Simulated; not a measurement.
Consider the energy of the free Be2C(111) sheet (cell A) over Be2C (Fm-3m). Reaction: Be2C (Fm-3m) → cell A. The sign is products less reactants. The value is per atom of the right-hand side.

Cell A: a sheet of composition Be2C laid out as a (111) plane of Be2C (Fm-3m), 3 atoms, hexagonal cell of 3.06 Å (8.1 Å²), symmetry P-3m1, 0.9 Å thick under 16 Å of vacuum, in-plane vectors held at the crystal's; planes from bottom to top: Be2C; all atoms within 0.5 Å of the crystal's sites, so no reconstruction; a model cell; spin state with PBE: run without spin, k-point mesh 11×11×1.
```yaml
crystal:
  lattice:
    - [3.06064, 0.00000, 0.00000]
    - [-1.53032, 2.65060, 0.00000]
    - [0.00000, 0.00000, 16.88032]
  atoms:
    - { symbol: C, position: [0.00000, 0.00000, 0.50000] }
    - { symbol: Be, position: [0.33333, 0.66667, 0.52604] }
    - { symbol: Be, position: [0.66667, 0.33333, 0.47396] }
```

Reference: Be2C (Fm-3m), 3 atoms in the cell, a perfect crystal on lattice vectors that match the other cells', k-point mesh 11×11×12 on the run's own vectors.

Computed with an electronic-structure code (plane waves, PAW), the program's default PAW set, cutoff 420 eV. The structures are at rest with PBE, within the held lattices; other levels are single points on them. HSE06 runs on coarser k-point meshes, mended by the PBE difference between the two meshes. Neutral cells; Fermi-Dirac smearing of at most 0.05 eV in the solids, energies taken to zero width. The lattices are those relaxed with PBE or held as stated, so at other levels the solids can be strained, which adds to the spread. A dispersion term (D3(BJ), or D4 for r2SCAN) was computed beside these levels and is taken off wherever the name lacks it. No zero-point or thermal terms. Cell A has symmetry P-3m1 and got no random move, so less symmetric positions, which may lie lower, weren't tried.

Question: Give the value at the level HSE06.

Answer: 505 meV/atom, for Be2C (Fm-3m) → cell A.

Question: How does the value move with the functional?

Answer: 
```
Method  value (meV/atom)  less HSE06
------  ----------------  ----------
PBE                  464         -41
```

The levels span 41 meV/atom, from PBE (464) to HSE06 (505).

The program is a code for electronic structure.
